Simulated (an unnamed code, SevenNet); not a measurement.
For MgCl2 (R-3m, No. 166), the machine-learned potential SevenNet-0 (trained on PBE and PBE+U data) gives:

```
Item                   Value
------------------  --------
lattice constant a   3.683 Å
c axis length       21.970 Å
```

Task: What does r²SCAN+rVV10 in the unnamed code (plane waves, PAW) give for the same quantities?

Result: 
- lattice constant a: 3.625 Å (drops by 1.6 %)
- lattice parameter c: 17.517 Å (drops by 20 %)

Changes are worked out from the printed values.

Unless a cell is named, each level is at its own relaxed cell (SevenNet-0 28.67, r²SCAN+rVV10 22.15 Å³/atom).

Caveats: the cell moved over 20 % in volume from its start (SevenNet-0); the relaxation could not lower the start's symmetry, so the cell can be a saddle point above a distorted one (SevenNet-0, r²SCAN+rVV10). The unnamed code's density-functional and Hartree–Fock values are scalar-relativistic unless marked +SOC, with PAW data made under PBE.

The unnamed code is a first-principles code.
